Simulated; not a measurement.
Here is the system:

```
MgSe
1.0
    0.03073     2.69565     2.69565
    2.69565     0.03073     2.69565
    2.72638     2.72638     0.00000
Mg Se
1 1
Direct
  0.00000   0.00000   0.00000
  0.50000   0.50000   0.50000
```

No spin polarisation.

Method: LDA, scalar-relativistic without spin-orbit coupling. k-mesh 11×11×11 (Γ-centred); smearing 0.05 eV (Fermi–Dirac).

### Question
Predict the gap character, smallest direct gap and band gap.

### Answer
```json
{
 "gap_character": "indirect, Γ → X",
 "smallest_direct_gap": "2.48 eV",
 "band_gap": "1.59 eV"
}
```

The cells carry an imposed strain or load. No phonon test of stability was made. The cell was made from MgSe in the rock salt structure (space group Fm-3m, No. 225) by this change: tensor shear ε_xy = +1.14 %.
